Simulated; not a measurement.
How the bulk modulus B0 of antifluorite Be2C moves with the method

No measured value is used here.

```tsv
level (code)	value (GPa)	cell (Å³/atom)
LDA	217	6.48
PBE	202	6.76
PBEsol	…	6.67
HSE06	213	6.65
PBE0	213	6.65
```

Q: Complete the blanks.

A: 
- PBEsol, value (GPa): 206

Each level is taken at its own relaxed cell. Cutoffs and k meshes differ between the levels. The program's density-functional and Hartree–Fock values are scalar-relativistic unless marked +SOC, with PAW data made under PBE.
